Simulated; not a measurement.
**Ga2O3: response to strain**

Base system: Ga2O3 in the corundum structure (space group R-3c, No. 167; a = 5.000 Å, c = 13.449 Å (hexagonal axes)). Axes: x lies along a and z along c of the hexagonal cell.

Strains are applied to the cell and any free atomic positions relax.

Method: PBEsol/PAW, spin-orbit coupling left out.

Candidates:
(a) tensor shear ε_xz = +1.20 %
(b) tensor shear ε_xz = +1.60 %
(c) tensor shear ε_xz = +2.00 %
(d) tensor shear ε_xz = +0.40 %

Notes on the quantities. energy relative to the base: free energy F.

**Question.** Order them by energy relative to the base, lowest first.

**Answer.** (d) tensor shear ε_xz = +0.40 % (+0.2 meV/atom), (a) tensor shear ε_xz = +1.20 % (+1.4 meV/atom), (b) tensor shear ε_xz = +1.60 % (+2.5 meV/atom), (c) tensor shear ε_xz = +2.00 % (+4.0 meV/atom)

Whether these cells are dynamically stable was not tested.
